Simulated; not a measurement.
**PBE against PBEsol: CsSnI3, x(Mo) = 0.5, 10 atoms, Fm-3m**

Consider CsSnI3 in the cubic perovskite structure (space group Pm-3m, No. 221; a = 6.2713 Å).

(Cell as relaxed with PBE.)

Levels (PAW): PBE (420 eV, spin-orbit coupling left out); PBEsol (420 eV, no spin-orbit coupling).

Each level relaxes its own structure.

```
base                      PBE    PBEsol
-------------------  --------  --------
volume per atom      49.33 Å³  46.08 Å³
lattice parameter a   6.271 Å   6.130 Å
band gap              0.45 eV   0.10 eV
```

The change: a fraction x = 0.5 of the Sn sites is given to Mo, ordered in a cell of 10 atoms (starting symmetry Fm-3m) and fully relaxed.

```
quantity                                 PBE  PBEsol
-----------------------------  -------------  ------
magnetic state                 ferromagnetic       ?
largest site moment                  2.81 μB       ?
shortest interatomic distance        2.894 Å       ?
band gap                                zero       ?
```

Task: What does PBEsol give?

Result: 
- magnetic state, PBEsol: ferromagnetic
- largest site moment, PBEsol: 2.66 μB
- shortest interatomic distance, PBEsol: 2.830 Å
- band gap, PBEsol: zero

PBE's largest site moment lies 0.15 μB above PBEsol's; PBE's shortest interatomic distance lies 0.064 Å above PBEsol's (2.3 %); the two agree on the magnetic state and band gap. Neither level is exact; PBEsol is the comparison here, not a measurement.

Other magnetic orders, which the real material may have, were not ruled out. Each cell is one ordered arrangement of few atoms, which overstates ordering effects compared with a random alloy. With I present, leaving out spin-orbit coupling can change the band edges. Whether these cells are dynamically stable was not tested. Many cubic perovskites are stable only at high temperature; tilts and polar distortions were not tested. A zero or small gap of CsSnI3 can be the functional's error rather than a property of the material.
